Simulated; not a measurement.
# NbAl3 (I4/mmm, No. 139; structure not from a measured cell): properties by level of theory

| level (code) | equilibrium lattice constant a (Å) | lattice parameter c (Å) |
|---|---|---|
| LDA | 3.793 | 8.510 |
| PBE | 3.852 | 8.636 |
| PBEsol | 3.824 | ? |
| r²SCAN | 3.834 | 8.578 |

Task: Some entries are withheld; supply them.

Result: 
- PBEsol, lattice parameter c (Å): 8.569

Caveats: the relaxation could not lower the start's symmetry, so the cell can be a saddle point above a distorted one (LDA, PBE, PBEsol, r²SCAN). The program's density-functional and Hartree–Fock values are scalar-relativistic unless marked +SOC, with PAW data made under PBE.
